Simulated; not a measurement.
The reference is PbTiO3 in the cubic perovskite structure (space group Pm-3m, No. 221; a = 3.936 Å). Axes: x, y, z lie along the cube axes.

Levels (PAW, earlier PAW set): r2SCAN (500 eV, without spin-orbit coupling); HSE06 (420 eV, spin-orbit coupling left out).

Its gap is 1.93 eV with r2SCAN and 2.74 eV with HSE06.

The change: the symmetric strain tensor [0.0065 0.0067 -0.0033; 0.0067 -0.0174 0.0025; -0.0033 0.0025 0.0044]; the atoms relax in the strained cell.

With r2SCAN the gap becomes 1.81 eV.

### Question
If the HSE06 correction stayed the same, what would the HSE06 gap be, and what does the HSE06 run give?

### Answer
A rigid correction of +0.81 eV gives 2.62 eV. The HSE06 run gives 2.62 eV, so the two effects roughly add.

Single points use the geometry relaxed with r2SCAN. The hybrid gap comes from the SCF mesh plus the semilocal run's edge points and a few special points and is an upper bound. With Pb present, leaving out spin-orbit coupling can change the band edges. No phonon test of stability was made. The final runs are not spin-polarised. Many cubic perovskites are stable only at high temperature; tilts and polar distortions were not tested. This is not the structure that PbTiO3 has at room temperature and ambient pressure.
